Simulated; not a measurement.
Starting structure for H2O on the (0001) surface of alpha quartz (every outer O closed by H; a constructed slab, bottom: O), one in a cell of 22 Å², started at the site 'top O'.

Host crystal: alpha quartz, with a band gap (PBE, scalar-relativistic without spin-orbit coupling).

```yaml
crystal:
  lattice:
    - [5.02113, 0.00000, 0.00000]
    - [-2.51056, 4.34842, 0.00000]
    - [0.00000, 0.00000, 30.50000]
  atoms:
    - { symbol: O, position: [0.61978, 0.80781, 0.34787] }
    - { symbol: O, position: [0.35598, 0.17901, 0.35243] }
    - { symbol: Si, position: [0.46640, 0.49762, 0.37938] }
    - { symbol: O, position: [0.14321, 0.45364, 0.39834] }
    - { symbol: O, position: [0.70545, 0.56648, 0.41985] }
    - { symbol: Si, position: [0.98202, 0.52325, 0.43960] }
    - { symbol: O, position: [0.23799, 0.83134, 0.46449] }
    - { symbol: O, position: [0.83354, 0.24073, 0.47464] }
    - { symbol: Si, position: [0.51690, 0.00038, 0.49976] }
    - { symbol: O, position: [0.59326, 0.76001, 0.52486] }
    - { symbol: O, position: [0.40720, 0.16944, 0.53505] }
    - { symbol: Si, position: [0.45932, 0.47761, 0.55991] }
    - { symbol: O, position: [0.13951, 0.43438, 0.57966] }
    - { symbol: O, position: [0.69018, 0.54735, 0.60117] }
    - { symbol: Si, position: [0.96937, 0.50332, 0.62013] }
    - { symbol: O, position: [0.17759, 0.82191, 0.64708] }
    - { symbol: O, position: [0.81252, 0.19309, 0.65164] }
    - { symbol: H, position: [0.84452, 0.91680, 0.34590] }
    - { symbol: H, position: [0.47675, 0.07390, 0.34935] }
    - { symbol: H, position: [0.40347, 0.92702, 0.65016] }
    - { symbol: H, position: [0.92832, 0.08415, 0.65360] }
    - { symbol: O, position: [0.81252, 0.19309, 0.70934] }
    - { symbol: H, position: [0.02055, 0.37016, 0.71425] }
    - { symbol: H, position: [0.84347, 0.01601, 0.71425] }
```

These are PBE with D3(BJ) dispersion (plane waves to 420 eV, PAW) values and carry that method's errors.

Slab: 24 atoms, 9.4 Å thick at the start with caps and adatoms under the adsorbate (thin: gaps and levels are the slab's own); k 5x5x1, smearing 0.01 eV, dipole-corrected; 10 atoms held, the rest relaxed; no symmetry held; no spin, no spin-orbit, no U. Held atoms (counted from 1): 1, 2, 3, 4, 5, 6, 7, 8, 18, 19.

Q: Which atoms move most when this structure relaxes, how far, and what energy is gained?

A: the energy falls by 3.98 eV, mostly because the water's O starts too close to the surface O beneath it; the adsorption energy against gas-phase H2O is −0.64 eV. At the end the water is intact and hydrogen-bonded to the surface, its O 1.58 Å from a hydroxyl H, with no covalent bond to the host. In D3-corrected PBE it is, or lies within 0.03 eV of, the lowest of the starts that converged. Moves over a fifth of the largest (Å, atoms counted from 1):

```tsv
atom	Δx	Δy	Δz
H24	1.56	-0.39	-0.70
O22	1.49	-0.66	0.00
H23	1.36	-0.66	0.20
H21	-0.39	0.23	0.58
O16	0.35	-0.29	0.17
O14	0.23	0.18	-0.19
```

Path of the relaxation:

| step | E − E_final (eV) | largest force component (eV/Å) |
|---|---|---|
| 1 | 3.983 | 10.621 |
| 5 | 0.684 | 0.368 |
| 10 | 0.506 | 0.632 |
| 15 | 0.404 | 0.655 |
| 19 | 0.229 | 0.304 |
| 23 | 0.168 | 0.671 |
| 28 | 0.014 | 0.209 |
| 32 | 0.000 | 0.020 |
